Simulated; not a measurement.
**P, response to strain**

The parent structure is P (space group Cmce, No. 64; layered, stacked along the Cartesian y axis; relaxed with 0.1 eV smearing).

```
P
1.0
    1.66135    -5.09336     0.00000
    1.66135     5.09336     0.00000
    0.00000     0.00000     4.15930
P
4
Cartesian
  1.66135  -4.00829   0.29767
  1.66135   4.00829   3.86163
  1.66135   1.08508   1.78198
  1.66135  -1.08508   2.37732
```

Cartesian axes are those of the cell as printed.

Strains are applied to the cell and any free atomic positions relax; under biaxial strain the out-of-plane vector relaxes too; under stress the whole cell relaxes.

Calculations: PBE-D3(BJ), without spin-orbit coupling.

Notes on the quantities. pressure: mean of the normal stresses, compression positive.

| variant | volume per atom | pressure |
|---|---|---|
| base | 17.60 Å³ | 0.0 GPa |
| biaxial strain −2.56 %, plane normal [001], relaxed out of plane | 17.16 Å³ | 2.1 GPa |
| biaxial strain +1.00 %, plane normal [001], relaxed out of plane | 17.75 Å³ | -0.7 GPa |
| biaxial strain +1.93 %, plane normal [001], relaxed out of plane | 17.88 Å³ | -1.3 GPa |
| biaxial strain +2.30 %, plane normal [001], relaxed out of plane | 17.94 Å³ | -1.5 GPa |
| isotropic strain −2.29 % | 16.42 Å³ | 3.4 GPa |
| isotropic strain −2.06 % | 16.53 Å³ | … |
| isotropic strain −0.76 % | 17.20 Å³ | 1.1 GPa |
| uniaxial strain ε_zz = +1.69 % | 17.90 Å³ | -0.5 GPa |
| uniaxial stress, 1 GPa compression along z | 17.08 Å³ | – |

Q: Some entries are withheld; estimate them.

A: 
- isotropic strain −2.06 %, pressure: 3.1 GPa

Beyond what the load breaks, stability against distortions was not tested.
